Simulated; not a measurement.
Start from Mg3Sb2 (space group P-3m1, No. 164; a = 4.5959 Å, c = 7.2716 Å).

Structures relaxed with PBE (PAW, no spin-orbit coupling).

Base:

Simulated powder pattern, Cu Kα, λ = 1.54184 Å (kinematic, ideal powder, no thermal factors, no anomalous dispersion; the 14 strongest lines at most, above 2 %, up to 2θ = 90°):

| 2θ (°) | I/Imax (%) | hkl |
|---|---|---|
| 22.34 | 33 | (100) |
| 24.48 | 26 | (002) |
| 25.51 | 100 | (011) |
| 33.38 | 52 | (012) |
| 39.20 | 53 | (110) |
| 43.73 | 38 | (103) |
| 46.77 | 27 | (112) |
| 47.36 | 19 | (201) |
| 52.41 | 14 | (202) |
| 60.16 | 14 | (023) |
| 63.11 | 16 | (121) |
| 67.36 | 13 | (122) |
| 71.05 | 8.7 | (300) |
| 74.19 | 15 | (213) |

Modification: Na replaces 33.3 % of the Mg, ordered in a cell of 10 atoms (starting symmetry P2/m) and fully relaxed.

Starting cell:

```
CELL_PARAMETERS angstrom
     -4.71961     0.00000     0.00000
      0.00000     0.00000    -7.46729
      0.00000    -8.17460     0.00000
ATOMIC_POSITIONS crystal
  Sb 0.00000 0.77420 0.66667
  Sb 0.50000 0.77420 0.16667
  Sb 0.50000 0.22580 0.83333
  Sb 0.00000 0.22580 0.33333
  Mg 0.00000 0.00000 0.00000
  Mg 0.50000 0.00000 0.50000
  Mg 0.00000 0.36763 0.66667
  Na 0.50000 0.36763 0.16667
  Na 0.50000 0.63237 0.83333
  Mg 0.00000 0.63237 0.33333
```

**Question.** Where do the lines fall after the change?

**Answer.** 
Simulated powder pattern, Cu Kα, λ = 1.54184 Å (kinematic, ideal powder, no thermal factors, no anomalous dispersion; the 14 strongest lines at most, above 2 %, up to 2θ = 90°):

| 2θ (°) | d (Å) | I/Imax (%) | hkl |
|---|---|---|---|
| 12.33 | 7.176 | 26 | (100) |
| 20.26 | 4.383 | 32 | (002) |
| 22.72 | 3.913 | 50 | (011) |
| 23.44 | 3.795 | 41 | (1 0 -2) |
| 24.12 | 3.689 | 33 | (102) |
| 24.81 | 3.588 | 47 | (200) |
| 25.78 | 3.456 | 91 | (1 1 -1) |
| 26.09 | 3.415 | 60 | (111) |
| 32.75 | 2.734 | 53 | (202) |
| 33.65 | 2.663 | 100 | (2 1 -1) |
| 37.00 | 2.430 | 91 | (013) |
| 41.29 | 2.186 | 37 | (020) |
| 44.68 | 2.028 | 30 | (311) |
| 53.67 | 1.708 | 25 | (222) |

The indices refer to each structure's own conventional cell; one index is shown for lines that coincide. The space group is now P2/m (No. 10).

These are small ordered cells, not random alloys; other orderings at the same x differ. Whether these cells are dynamically stable was not tested. The final runs are not spin-polarised.
